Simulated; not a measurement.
## GaP, response to strain

Start from GaP in the zinc blende structure (space group F-43m, No. 216).

```
GaP
1.0
    0.00000     2.75302     2.75302
    2.75302     0.00000     2.75302
    2.75302     2.75302     0.00000
P Ga
1 1
Direct
  0.75000   0.75000   0.75000
  0.00000   0.00000   0.00000
```

Cartesian axes are those of the cell as printed.

Strains are applied to the cell and any free atomic positions relax; under biaxial strain the out-of-plane vector relaxes too.

The values are results of plane-wave PAW DFT at the PBE level (unnamed code 420 eV), no spin-orbit coupling, not measurements.

```tsv
change	space group	gap character	shortest interatomic distance
base	F-43m (No. 216)	direct at Γ	2.384 Å
biaxial strain −2.56 %, plane normal [001], relaxed out of plane	I-4m2 (No. 119)	indirect, Γ → Γ–X (87 % along)	2.361 Å
isotropic strain −0.93 %	F-43m (No. 216)	indirect, Γ → Γ–X (87 % along)	2.362 Å
isotropic strain +1.35 %	F-43m (No. 216)	direct at Γ	2.416 Å
```

Whether these cells are dynamically stable was not tested. The real GaP has an indirect gap at ambient pressure; PBE orders its close-lying valleys differently. k-point labels follow each cell's own Brillouin zone.
